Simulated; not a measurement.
Step 5 of the relaxation of C interstitial in tetragonal ZrO2, charge +1: positions (Å) and forces (eV/Å). Method: PBE, PAW (plane waves to 420 eV). 2×2×2 shifted k-points, spin-polarised from a moment of 1 μB. The relaxation began from the geometry relaxed at the charge before, with small random moves. Other starts of this defect can end lower.

```
97
Lattice="7.2421 7.2421 0.0000 -7.2421 7.2421 0.0000 0.0000 0.0000 10.5658" Properties=species:S:1:pos:R:3:forces:R:3 pbc="T T T"
Zr    -0.1576    -0.0041    -0.1597   -0.0109   -0.0156   -0.0025
Zr    -1.4572     1.6780     2.7391    0.0141   -0.0190   -0.0437
Zr     1.9574     1.6753     2.6473    0.0197   -0.0115    0.0305
Zr    -0.2096     3.5181    -0.0723    0.0285   -0.0421    0.0325
O      0.0413     1.7666     1.0845   -0.0445    0.0392   -0.0305
O      0.3495     2.0565     3.8932   -0.0030    0.0042   -0.0310
O     -1.8255     3.4803     1.5016   -0.0381    0.0101    0.0212
O     -1.5510     3.5988     4.1854    0.0007    0.0219    0.0101
O      2.0523     3.5393     1.8814   -0.0334   -0.0033   -0.0084
O      1.9510     4.0410     4.5396    0.0080   -0.0178    0.0318
O      0.0660     5.2467     1.0749    0.0064    0.0084   -0.0045
O      0.0838     5.6380     3.6846    0.0027   -0.0128    0.0088
Zr     0.2389     0.1139     5.2146   -0.0336   -0.0537    0.0170
Zr    -1.9516     1.7985     7.8245    0.0059   -0.0195   -0.0016
Zr     1.7171     1.8235     8.0781   -0.0030    0.0010   -0.0035
Zr     0.1560     3.6135     5.4577    0.0126    0.0577    0.0082
O      0.0343     1.7595     6.4250    0.0026    0.0376    0.0046
O     -0.1759     1.7631     8.9973    0.0085   -0.0077   -0.0017
O     -1.7339     3.6355     6.8185   -0.0070    0.0015    0.0145
O     -1.9695     3.6259     9.4366   -0.0018    0.0029    0.0070
O      1.5876     3.6426     7.1536    0.0192    0.0068    0.0001
O      1.7435     3.2796     9.7873   -0.0117    0.0091   -0.0185
O     -0.0418     5.5759     6.3657    0.0006   -0.0023   -0.0079
O     -0.0019     5.2308     8.9973    0.0059    0.0251   -0.0358
Zr    -3.8031     3.6151    -0.1442    0.0071    0.0013   -0.0017
Zr    -5.0584     5.2311     2.7528    0.0680   -0.0514   -0.0316
Zr    -1.5824     5.2250     2.5839    0.0160   -0.0199   -0.0417
Zr    -3.5987     7.1138    -0.1689    0.0016    0.0214   -0.0245
O     -3.7592     5.4094     1.0442    0.0185    0.0076    0.0188
O     -3.3000     5.3585     3.6928   -0.0280    0.0262    0.0187
O     -5.9631     6.9418     1.7399    0.0792   -0.2148    0.1047
O     -5.1522     7.1977     4.1880    0.0212   -0.0033    0.0355
O     -1.7231     7.1245     1.7385    0.0192    0.0165    0.0097
O     -1.7240     7.5103     4.4377    0.0143    0.0114   -0.0040
O     -3.8259     8.7280     1.0806   -0.0049    0.0035   -0.0224
O     -3.5402     9.2575     3.7105    0.0217    0.0028   -0.0139
Zr    -3.3652     3.6345     5.1716    0.0196   -0.0166    0.0137
Zr    -5.5317     5.4303     7.7807    0.0041    0.0185    0.0058
Zr    -1.8494     5.4241     7.9314    0.0359    0.0032    0.0182
Zr    -3.4797     7.3354     5.4783    0.0014   -0.0260   -0.0218
O     -3.5810     5.3987     6.2877   -0.0200    0.0043    0.0003
O     -3.7356     5.4360     8.9079   -0.0012    0.0095    0.0064
O     -5.2946     7.3281     6.8912   -0.0114    0.0029    0.0207
O     -5.5130     7.2834     9.6002    0.0072   -0.0132    0.0033
O     -2.0331     7.3007     7.1039    0.0141   -0.0123    0.0124
O     -1.7607     6.9493     9.6394   -0.0072    0.0244    0.0083
O     -3.5594     9.2588     6.3622    0.0129    0.0161   -0.0055
O     -3.5881     8.9342     9.0250    0.0207    0.0154    0.0004
Zr     3.5331     3.4217     0.1227    0.0110   -0.0277   -0.0090
Zr     1.9506     5.3785     2.7688    0.0153    0.0077   -0.0072
Zr     5.3775     5.4490     2.3352   -0.0897   -0.1706    0.0386
Zr     3.4580     7.1648     0.0172   -0.0057    0.0253   -0.0168
O      3.6006     5.3341     1.0630    0.0002   -0.0095   -0.0143
O      3.8178     5.5402     3.7220    0.0090    0.0227   -0.0237
O      1.7869     7.1357     1.6034    0.0048   -0.0015    0.0008
O      2.0069     7.3390     4.1987   -0.0191   -0.0204    0.0140
O      4.9496     7.3918     1.5644   -0.0084   -0.0002   -0.0083
O      5.5752     7.4754     4.3268    0.0002    0.0342    0.0497
O      3.1228     9.0986     0.7498    0.0005   -0.0130    0.0026
O      3.7597     9.2951     3.4267    0.0074   -0.0162    0.0094
Zr     3.8868     3.7160     5.1760   -0.0208   -0.0072    0.0329
Zr     1.7008     5.5540     7.8929   -0.0270   -0.0167    0.0166
Zr     5.1943     5.4758     8.0269   -0.0060    0.0143   -0.0071
Zr     3.7794     7.1989     5.3224    0.0220    0.0120   -0.0347
O      3.5903     5.4106     6.4162    0.0070    0.0030   -0.0212
O      3.4013     5.4199     9.0663    0.0122   -0.0099   -0.0121
O      1.8608     7.3333     6.8207   -0.0164    0.0142    0.0201
O      1.6363     7.2702     9.4668   -0.0029   -0.0039    0.0210
O      5.3700     7.1889     6.8900    0.0094   -0.0034   -0.0063
O      5.2073     7.2789     9.4760   -0.0178   -0.0025   -0.0098
O      3.8008     9.0799     6.1361   -0.0202   -0.0086    0.0116
O      3.4712     9.1829     8.7799   -0.0034    0.0004    0.0001
Zr    -0.0264     7.1058     0.1411   -0.0065   -0.0482   -0.0224
Zr    -1.6493     8.9489     2.7605   -0.0055   -0.0288    0.0069
Zr     1.9613     9.0068     2.5605   -0.0153    0.0088    0.0041
Zr    -0.1484    10.7004     0.0330   -0.0321   -0.0187   -0.0359
O     -0.0528     8.9439     1.1188   -0.0074    0.0322    0.0019
O      0.1748     9.0946     3.7513   -0.0053    0.0141   -0.0066
O     -1.9454    10.6690     1.5620   -0.0048    0.0046   -0.0092
O     -1.5606    11.0063     4.1368    0.0162    0.0389   -0.0014
O      1.5472    10.9215     1.6164    0.0215    0.0150    0.0042
O      1.9250    11.0229     4.2513   -0.0401   -0.0054    0.0030
O     -0.5763    12.6227     0.6340    0.0569    0.0264    0.0368
O      0.1154    12.9866     3.2947    0.1615    0.1079   -0.2159
Zr     0.2048     7.2724     5.2053    0.0005    0.0035    0.0239
Zr    -1.8883     9.2302     7.8663   -0.0110   -0.0113   -0.0068
Zr     1.5972     9.0636     7.9881    0.0087   -0.0187   -0.0055
Zr     0.1333    10.7738     5.3387   -0.0086   -0.0076    0.0054
O     -0.0770     9.0034     6.4112   -0.0072    0.0053   -0.0110
O     -0.1694     9.0891     9.0608    0.0080   -0.0048   -0.0001
O     -1.6608    11.0172     6.7975   -0.0103   -0.0043   -0.0044
O     -1.9503    10.8964     9.4486    0.0121   -0.0017    0.0213
O      1.7325    10.7931     6.8902   -0.0108    0.0117    0.0019
O      1.5949    10.9735     9.4895   -0.0063   -0.0130    0.0035
O      0.3182    12.7297     5.9847   -0.0033   -0.0046   -0.0175
O     -0.1042    12.9520     8.6582   -0.0126   -0.0128   -0.0052
C      0.1467    -0.3120     2.5695   -0.2186    0.2410    0.0762
```

The cell's energy here lies 0.063 eV above the relaxed end, reached after 13 steps.
